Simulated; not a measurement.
Consider a (110) superlattice of 7 layers of CdS and 7 of HgSe (both in the zinc blende type), in-plane lattice that of CdS; the cell holds Cd7S7Hg7Se7 (CdS held in this type, which need not be the stable form).

Computed with PBE (plane waves to 420 eV, PAW). Scalar-relativistic, without spin–orbit coupling; with elements this heavy it can move edges by tenths of an eV. Its k-point mesh 7×5×1, Fermi–Dirac width 0.01 eV.

Problem. Predict its period and gap.

Solution. 
| Quantity | Value |
|---|---|
| period | 30.99 Å |
| in-plane lattice vector | 4.190 Å |
| strain of bulk HgSe held on this lattice, in plane and along the normal | -5.34 %, then +5.35 % |
| PBE gap of the superlattice over the mesh and some points off it (an upper bound: 0.12 eV on the mesh alone, and it may be smaller or closed between the points) | 0.08 eV |
